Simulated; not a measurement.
# Relaxation of cell and atoms of Li3N (P6/mmm, 4 atoms in the cell) at several settings

```
Li3N
1.0
    3.60973     0.00000     0.00000
   -1.80486     3.12612     0.00000
    0.00000     0.00000     3.85464
Li N
3 1
Direct
  0.00000   0.00000   0.50000
  0.33333   0.66667   0.00000
  0.66667   0.33333   0.00000
  0.00000   0.00000   0.00000
```

Base: revPBE, default PAW files made with PBE. Its settings: basis.ecutwfc = 420 eV; kpoints.mp_grid.grid = 11 11 9; hamiltonian.xc = revpbe; hamiltonian.pseudopotentials = {kind: paw} (the program's default PAW files); scf.occupations.method = gaussian; scf.occupations.width = 0.01 eV. Starting volume 10.87 Å³ per atom.

Each line gives the change from the base single point and the result:

- relax: default → cell and atoms: pressure 0.01 GPa; final cell a = b = 3.678 Å, c = 3.904 Å, α = β = 90.00°, γ = 120.00°; final volume per atom 11.43 Å³; relaxation steps 7; free energy against the base single point -4.7 meV/atom.
- hamiltonian.dispersion: default → d3bj; relax: default → cell and atoms [DFT, revPBE-D3BJ, plane waves, default PAW files made with PBE]: pressure 0.00 GPa; final cell a = 3.5180 Å, b = 3.5180 Å, c = 3.7283 Å, α = 90.00°, β = 90.00°, γ = 120.00°; final volume per atom 9.99 Å³; relaxation steps 7.

The starting cell comes from a database of computed structures (which also holds hypothetical and non-ambient phases and stackings), without a prior relaxation at this level. The program's pressure includes its estimate of the finite-basis (Pulay) stress.

Left out of this page: 1 run of the series outside the window shown, repeating another row's setting, or not comparable.

Keys are those of the program.
